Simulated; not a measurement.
Consider Cd3As2 (space group Pn-3m, No. 224; a = 6.333 Å; a cell from a computed database, its experimental status unchecked).

All numbers come from PBEsol, spin-orbit coupling left out.

Before the change:

The lattice parameter a is 6.333 Å.

Perturbation: full substitution As → Ni; the structure is relaxed again.

Tabulated Pauling electronegativity and covalent radius: As 2.18, 1.19 Å; Ni 1.91, 1.24 Å.

### Question
Predict the new lattice parameter a.

### Answer
The lattice parameter a falls by 0.405 Å to 5.928 Å.

No phonon test of stability was made. As relaxed here, Cd3Ni2 is a hypothetical phase, not in the database extracts checked. Starting moments died away, wholly or in part, for As → Ni; another magnetic solution may exist. All final runs are without spin polarisation.
